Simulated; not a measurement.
Start from KNbO3 in the cubic perovskite structure (space group Pm-3m, No. 221; a = 3.996 Å).

Structures relaxed with r2SCAN, no spin-orbit coupling, earlier PAW set.

Base:

Simulated powder pattern, Cu Kα1, λ = 1.54056 Å (kinematic, ideal powder, no thermal factors, no anomalous dispersion; the 14 strongest lines at most, above 2 %, up to 2θ = 90°):

| 2θ (°) | I/Imax (%) | hkl |
|---|---|---|
| 22.23 | 44 | (100) |
| 31.64 | 100 | (110) |
| 45.35 | 41 | (200) |
| 51.06 | 18 | (210) |
| 56.35 | 37 | (211) |
| 66.07 | 23 | (220) |
| 70.65 | 8.4 | (300) |
| 75.11 | 16 | (310) |
| 83.78 | 7.6 | (222) |
| 88.05 | 3.8 | (320) |

Perturbation: Se replaces 66.7 % of the O, ordered in a cell of 10 atoms (starting symmetry Imma) and fully relaxed.

Starting cell:

```yaml
crystal:
  lattice:
    - [-4.78535, -4.78535, 0.00000]
    - [-4.78535, 0.00000, -4.78535]
    - [0.00000, -4.78535, -4.78535]
  atoms:
    - { symbol: K, position: [0.00000, 0.00000, 0.00000] }
    - { symbol: K, position: [0.50000, 0.50000, 0.50000] }
    - { symbol: Nb, position: [0.75000, 0.75000, 0.75000] }
    - { symbol: Nb, position: [0.25000, 0.25000, 0.25000] }
    - { symbol: O, position: [0.00000, 0.00000, 0.50000] }
    - { symbol: Se, position: [0.50000, 0.50000, 0.00000] }
    - { symbol: Se, position: [0.50000, 0.00000, 0.00000] }
    - { symbol: Se, position: [0.00000, 0.50000, 0.50000] }
    - { symbol: Se, position: [0.00000, 0.50000, 0.00000] }
    - { symbol: O, position: [0.50000, 0.00000, 0.50000] }
```

Q: Predict the new powder pattern.

A: 
Simulated powder pattern, Cu Kα1, λ = 1.54056 Å (kinematic, ideal powder, no thermal factors, no anomalous dispersion; the 14 strongest lines at most, above 2 %, up to 2θ = 90°):

```csv
2θ (°),d (Å),I/Imax (%),hkl
16.99,5.216,23,(020)
19.67,4.510,100,(101)
28.81,3.097,17,(200)
31.94,2.799,17,(112)
32.14,2.783,41,(022)
33.07,2.706,33,(211)
33.63,2.663,24,(220)
34.36,2.608,74,(040)
39.90,2.258,33,(141)
39.94,2.255,79,(202)
41.35,2.182,18,(231)
42.05,2.147,20,(013)
53.69,1.706,64,(242)
66.78,1.400,19,(224)
```

The indices refer to each structure's own conventional cell; one index is shown for lines that coincide. The space group is now Imma (No. 74).

Each cell is one ordered arrangement of few atoms, which overstates ordering effects compared with a random alloy. No phonon test of stability was made. No Hubbard U is applied, and correlation can decide whether such a compound is a metal. The final runs are not spin-polarised. Many cubic perovskites are stable only at high temperature; tilts and polar distortions were not tested. This is not the structure that KNbO3 has at room temperature and ambient pressure.
